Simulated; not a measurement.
This concerns the surface energy of the W(110) slab, the mean of its two faces. Reaction: 9 W (bcc) → cell A.

A: a slab of W (bcc, Im-3m) cut along (110), 9 atoms, oblique cell of 3.18 × 2.76 Å (7.2 Å²), symmetry Cmmm within 0.02 Å, 17.9 Å thick under 16 Å of vacuum, in-plane vectors held at the crystal's; planes from bottom to top: W × 9; all atoms within 0.5 Å of the crystal's sites, in a cell too small to show a reconstruction; spin state with PBE: run without spin.

Method: PAW, neutral cells at 0 K with nuclei at rest, on structures from PBE. The program runs with its default PAW set. Other levels take these structures. The lattices are those relaxed with PBE, so at other levels the solids can be strained, which can shift their values. A dispersion term was computed only with PBE (D3(BJ)) and r2SCAN (D4), and is taken off here. Spin-orbit coupling is left out.

Measured surface energy, not of this face alone: 3.27 J/m² (averaged over many facets (from liquid surface tension); sources disagree; as tabulated in arXiv:1904.00263). It is no value for one ideal face, so it sets the scale and ranks no level.

What do the levels (PBE, LDA, PBEsol, RPBE, r2SCAN) give beside the measured value?


```
Method  computed (J/m²)  computed less measured
------  ---------------  ----------------------
PBE                3.27                    0.00
LDA                3.66                    0.39
PBEsol             3.58                    0.31
RPBE               3.09                   -0.18
r2SCAN             3.55                    0.28
```

The levels shown span 0.57 J/m², from RPBE (3.09) to LDA (3.66).
